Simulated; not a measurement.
The parent structure is MgSe in the rock salt structure (space group Fm-3m, No. 225; a = 5.508 Å). Axes: x, y, z lie along the cube axes.

All numbers come from DFT with PBE, PAW potentials and a 420 eV plane-wave cutoff, without spin-orbit coupling.

For the base:

```
Quantity               Value
-------------------  -------
Smallest direct gap  2.40 eV
```

Perturbation: compressive biaxial strain of 1.67 % in the plane normal to [111], as in epitaxy on a mismatched substrate; the out-of-plane cell vector and the atoms relax.

Question: Predict the new smallest direct gap and out-of-plane strain.

Answer: The smallest direct gap grows by 0.06 eV to 2.46 eV; the out-of-plane strain comes out as +0.94 %.

Stability against distortions was not tested.
